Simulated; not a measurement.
Surface energy of the (111) surface of rock-salt ZrC in its 1x1 cell (cut with top plane Zr, bottom plane C), outermost plane spacing 1.36 Å in the ideal cut, worked from total energies, which count from the potentials' own zero.

These are RPBE, at the PBE geometry (plane waves to 420 eV, PAW) values and carry that method's errors.

Set-up: 8 atoms, C4Zr4, 9.5 Å thick at the start (thin: gaps and levels are the slab's own); mesh 13x13x1; 0.1 eV smearing; dipole correction on; single point; on the structure that PBE left under its start's symmetry; no spin, no spin-orbit, no U.

```json
[
 {"quantity": "slab, C4Zr4", "value": "-17772.5808 eV"},
 {"quantity": "bulk cell, CZr, on the slab's in-plane mesh", "value": "-4444.5602 eV"},
 {"quantity": "area of one face", "value": "9.602 Å²"}
]
```

Q: What surface energy follows, as the mean over the slab's two faces?

A: the slab holds N = 4 bulk cells, so E(slab) − N·E(bulk) = 5.660 eV. Divided by 2A = 19.20 Å² this is 294.7 meV/Å², and with 1 eV/Å² = 16.02 J/m², γ = 4.72 J/m².
